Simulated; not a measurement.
The reference is MoSi2 (space group P6_222, No. 180; a = 4.613 Å, c = 6.609 Å; a cell from a computed database, its experimental status unchecked). Axes: x lies along a and z along c of the hexagonal cell.

Calculations: PBE, spin-orbit coupling left out, earlier PAW set.

One thing is altered: tensor shear ε_xy = −0.40 % (engineering shear γ = -0.0080); the atoms relax in the strained cell.

Question: Predict the stress tensor and what it implies for the stiffness.

Answer: Stress of the strained cell less that of the base (GPa, compression positive):
```
   0.03    1.33    0.00
   1.33    0.01    0.00
   0.00    0.00    0.00
```

Then −Δσ/γ with γ = 2ε = -0.0080 gives relaxed-ion elastic constants: C66 ≈ 166 GPa.

Whether these cells are dynamically stable was not tested.
